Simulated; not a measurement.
# PbTe: response to strain

The parent structure is PbTe in the rock salt structure (space group Fm-3m, No. 225).

```yaml
crystal:
  lattice:
    - [0.00000, 3.28473, 3.28473]
    - [3.28473, 0.00000, 3.28473]
    - [3.28473, 3.28473, 0.00000]
  atoms:
    - { symbol: Te, position: [0.50000, 0.50000, 0.50000] }
    - { symbol: Pb, position: [0.00000, 0.00000, 0.00000] }
```

Cartesian axes are those of the cell as printed.

Strains are applied to the cell and any free atomic positions relax; under biaxial strain the out-of-plane vector relaxes too.

All numbers come from PBE (PAW, no spin-orbit coupling).

Notes on the quantities. energy relative to the base: free energy F.

```tsv
biaxial strain, plane normal [111], relaxed out of plane (%)	energy relative to the base (meV/atom)
-2.5	8.2
-2.08	5.6
-1.67	3.6
-1.25	2.0
-0.83	?
-0.42	0.2
0	0.0
```

### Question
Fit ΔE = Aε² + Bε³ (ε in %) to the rows shown and predict the withheld row.

### Answer
Least squares on the printed values gives A = 1.24 and B = -0.029 meV/atom (largest residual 0.0 meV/atom); this predicts 0.9 meV/atom, and the run gives 0.9 meV/atom, in agreement.

No phonon test of stability was made.
